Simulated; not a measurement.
Cl on the 1x1 (0001) surface of hexagonal WC (cut with top plane W), one in a 1x1 cell, energies for each (7.4 Å²). Energies are against ½ Cl2(g), without zero-point or thermal terms; each row is named by its start.

Level of theory: PBE (plane waves to 420 eV, PAW).

Task: Which site binds most strongly?
A. over C at depth 1.4 Å
B. top W
C. hollow W-W-W

Result: C, hollow W-W-W. Adsorption energies: hollow W-W-W -1.58 eV; over C at depth 1.4 Å -1.48 eV; top W -1.21 eV.
